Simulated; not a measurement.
# A computed series for TlBr: response to strain

The parent structure is TlBr in the CsCl type structure (space group Pm-3m, No. 221; a = 3.8395 Å). Axes: x, y, z lie along the cube axes.

Strains are applied to the cell and any free atomic positions relax; under biaxial strain the out-of-plane vector relaxes too.

Calculations: LDA (plane waves to 420 eV, PAW, no spin-orbit coupling).

Notes on the quantities. energy relative to the base: free energy F.

```csv
"biaxial strain, plane normal [001], relaxed out of plane (%)",energy relative to the base (meV/atom)
-3,8.1
-2.5,?
-2,3.6
-1.5,2.0
-1,0.9
-0.5,0.2
0,0.0
```

Q: Fit ΔE = Aε² + Bε³ (ε in %) to the rows shown and predict the withheld row.

A: Least squares on the printed values gives A = 0.890 and B = -0.0033 meV/atom (largest residual 0.0 meV/atom); this predicts 5.6 meV/atom, and the run gives 5.6 meV/atom, in agreement.

Stability against distortions was not tested.

The program is an electronic-structure code.
